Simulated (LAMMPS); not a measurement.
Symmetric tilt boundaries about [1-10] in Al (fcc) at 0 K, each the lowest of many starting structures.

Method: classical force field (static), pair style eam/alloy, file NiAlH_jea.eam.alloy (LAMMPS).

| rotation (°) | energy | Σ | excess volume | plane |
|---|---|---|---|---|
| 11.5 | 0.187 J/m² | 99 | 0.48 Å | (1 1 14) |
| 16.1 | 0.208 J/m² | 51 | 0.53 Å | (1 1 10) |
| 20.1 | 0.205 J/m² | 33 | 0.51 Å | (118) |
| 26.5 | 0.205 J/m² | 19 | 0.52 Å | (116) |
| 31.6 | 0.167 J/m² | 27 | 0.43 Å | (115) |
| 33.7 | 0.188 J/m² | 107 | 0.47 Å | (3 3 14) |
| 38.9 | 0.177 J/m² | 9 | 0.37 Å | (114) |
| 46 | 0.160 J/m² | 59 | 0.35 Å | (3 3 10) |
| 50.5 | 0.075 J/m² | 11 | 0.15 Å | (113) |
| 55.9 | 0.132 J/m² | 41 | 0.28 Å | (338) |
| 59 | 0.141 J/m² | 33 | 0.38 Å | (225) |
| 70.5 | 0.158 J/m² | 3 | 0.46 Å | (112) |
| 83 | 0.212 J/m² | 57 | 0.51 Å | (558) |
| 86.6 | 0.207 J/m² | 17 | 0.51 Å | (223) |
| 89.4 | 0.211 J/m² | 99 | 0.53 Å | (7 7 10) |
| 97.1 | 0.189 J/m² | 57 | 0.40 Å | (445) |
| 99.4 | 0.190 J/m² | 43 | 0.36 Å | (556) |
| 102 | 0.181 J/m² | 81 | 0.36 Å | (778) |
| 109 | 0.062 J/m² | 3 | 0.14 Å | (111) |
| 116 | 0.172 J/m² | 113 | 0.37 Å | (998) |
| 118 | 0.182 J/m² | 67 | 0.34 Å | (776) |
| 121 | 0.193 J/m² | 33 | 0.43 Å | (554) |
| 124 | 0.199 J/m² | 41 | 0.44 Å | (443) |
| 130 | 0.205 J/m² | 11 | 0.41 Å | (332) |
| 141 | 0.200 J/m² | 9 | 0.52 Å | (221) |
| 148 | 0.223 J/m² | 27 | 0.54 Å | (552) |

Caution: the potential EAM-type NiAlH_jea.eam.alloy is made for Ni, Ni3Al and hydrogen in them.

Caution (rows 11.5; 16.1; 46; 55.9): the lowest energy was reached by under three starts, so a lower structure may have been missed.
